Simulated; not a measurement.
**How the formation enthalpy of L1₀ (CuAu-type) CoPt moves with the method**

No measured value is used here.

```
level (code)     value (eV/atom)
---------------  ---------------
LDA              -0.051
PBE              -0.086
PBEsol              ___
r²SCAN              ___
```

### Question
What belongs in the gaps?

### Answer

- PBEsol, value (eV/atom): -0.071
- r²SCAN, value (eV/atom): -0.151

Spin-polarised runs: LDA (parallel moments), PBE (parallel moments), PBEsol (parallel moments), r²SCAN (parallel moments). Density-functional levels without +SOC have no spin–orbit coupling, which shifts binding energies of heavy elements. Each level is taken at its own relaxed cell. Cutoffs differ between the levels. The program's density-functional and Hartree–Fock values are scalar-relativistic unless marked +SOC, with PAW data made under PBE.
